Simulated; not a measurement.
The parent structure is AlP in the zinc blende structure (space group F-43m, No. 216).

```
AlP
1.0
    0.00000     2.75367     2.75367
    2.75367     0.00000     2.75367
    2.75367     2.75367     0.00000
P Al
1 1
Direct
  0.25000   0.25000   0.25000
  0.00000   0.00000   0.00000
```

Cartesian axes are those of the cell as printed.

Level of theory: DFT with PBE, PAW potentials and a 420 eV plane-wave cutoff, no spin-orbit coupling, earlier PAW set.

Strains are applied to the cell and any free atomic positions relax; under biaxial strain the out-of-plane vector relaxes too; under stress the whole cell relaxes.

One change was made to it. Results:

| quantity | base | after |
|---|---|---|
| volume per atom | 20.88 Å³ | 21.04 Å³ |
| valence-band top at Γ (three highest levels, from the VBM) | 0.00, 0.00, 0.00 eV | 0.00, 0.00, -0.14 eV |

Question: Name the change that was made.
(A) biaxial strain −0.87 %, plane normal [110], relaxed out of plane
(B) biaxial strain +2.16 %, plane normal [001], relaxed out of plane
(C) uniaxial stress, 2 GPa tension along z

Answer: C, uniaxial stress, 2 GPa tension along z. For comparison, the valence-band top at Γ in the other runs: biaxial strain +2.16 %, plane normal [001], relaxed out of plane gives 0.00, -0.19, -0.19 eV; biaxial strain −0.87 %, plane normal [110], relaxed out of plane gives 0.00, -0.03, -0.11 eV.

The levels and masses belong to the bands next to the band gap. Stability under load was not tested beyond the relaxation.
